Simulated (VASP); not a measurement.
**NaF: energy against volume**

NaF (rock salt, Fm-3m, 12.913 Å³/atom and stress up to 0.03 GPa in the relaxed cell, cube axes along x, y and z) under an equal strain ε along all three axes. PBE in VASP (plane waves, PAW), 600 eV, 12×12×12 Γ-centred mesh, Gaussian smearing 0.05 eV; ions are relaxed, or left where forces stay under 0.02 eV/Å, within the symmetry of each cell.

Here V stands for volume and E for E less E0.

```
volume (Å³/atom)  E less E0 (meV/atom)  pressure (GPa)
----------------  --------------------  --------------
11.7849                              ?               ?
12.1532                           9.08            3.26
12.3401                           5.37            2.36
12.5290                           2.68            1.53
12.7198                           0.89            0.76
12.9125                           0.00            0.03
13.1072                          -0.03           -0.63
13.3038                           0.71           -1.25
13.5024                           2.23           -1.83
13.7029                           4.46           -2.36
```

Fit E of the 9 rows that show it with the third-order Birch-Murnaghan form, a cubic in V^(-2/3). With u = V^(-2/3) - 0.182, the rows have u = 0.007179, 0.005264, 0.003377, 0.001518, -0.000312, -0.002116, -0.003892, -0.005643, -0.007368. Least squares gives E = 0.097 + 331.35·u + 126729·u² + 188820·u³. Residuals (row less fit): 0.003, -0.010, 0.012, -0.003, -0.006, 0.009, -0.006, 0.001, 0.000; standard error 0.009 (degrees of freedom: 5). Its minimum lies at u = -0.001311, so V0 = (0.180689)^(-3/2) = 13.02. There d²E/du² = 252000 and d³E/du³ = 1133000, so B0 = (4/9) × 13.02^(-7/3) × 252000 × 0.160218 = 45.0 GPa (the last factor turns the table's units into GPa), and B0' = 4 + (2/3) × 0.180689 × (1133000)/252000 = 4.5. B0' rests on the cubic coefficient alone and has a standard error of 0.1 from these residuals.

**Question.** Predict the withheld E at V = 11.7849 from the fit, and compare with the calculation.

**Answer.** u = 0.011100, so E = 0.097 + 331.35 × 0.011100 + 126729 × 0.011100² + 188820 × 0.011100³ = 19.648 meV/atom. The calculation gives 19.64 meV/atom, 0.008 meV/atom below the prediction (0.0 % of the range of E in the table). The row lies outside the fitted rows, so this is an extrapolation. From the scatter of the fitted rows alone, a prediction at this place has a standard error of 0.043 meV/atom, so the miss is 0.2 times that.

The pressure column passes through zero near the relaxed cell's 12.913 Å³/atom, while E has its minimum at 13.02: the computed pressure lies below -dE/dV, most likely through the Pulay stress of the finite plane-wave basis. The fit and the prediction use the energies alone. Other structures, which can take over under pressure, weren't tried. The same form fitted to the pressure column gives B0' = 4.6; series where the two differ by over 0.4 aren't shown. Rows are the converged runs of the series near zero and its far end, less any whose ions stayed unrelaxed beside relaxed ones; series whose fitted rows scatter by over a few per cent of the range, as at a crossing or softening among them, aren't shown in this form.
